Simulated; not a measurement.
A computed series for KZnF3: pressure series

The parent structure is KZnF3 in the cubic perovskite structure (space group Pm-3m, No. 221; a = 4.0523 Å).

Cell and atoms are relaxed at each pressure.

Method: PBEsol, no spin-orbit coupling.

```csv
change,gap character,density,width of the top valence band
base,"indirect, R → Γ",4.03 g/cm³,1.82 eV
pressure −2 GPa,"indirect, R → Γ",3.92 g/cm³,1.67 eV
pressure −1 GPa,"indirect, R → Γ",3.98 g/cm³,1.74 eV
pressure 0.3 GPa,"indirect, R → Γ",4.04 g/cm³,1.84 eV
pressure 0.7 GPa,"indirect, R → Γ",4.06 g/cm³,1.86 eV
pressure 1.5 GPa,"indirect, R → Γ",4.10 g/cm³,1.92 eV
pressure 3 GPa,"indirect, M → Γ",4.17 g/cm³,2.02 eV
pressure 5 GPa,"indirect, R → Γ",4.26 g/cm³,2.14 eV
pressure 7.5 GPa,"indirect, R → Γ",4.36 g/cm³,2.29 eV
pressure 10 GPa,"indirect, M → Γ",4.45 g/cm³,2.42 eV
```

The top valence band is almost flat between R and M, so the two points are nearly degenerate: the switches between R → Γ and M → Γ are numerical noise, not an effect of pressure. Load acts through the strain it causes; cell and atoms are relaxed under it. Whether these cells are dynamically stable was not tested. No other phases were tried under pressure. Many cubic perovskites are stable only at high temperature; tilts and polar distortions were not tested.
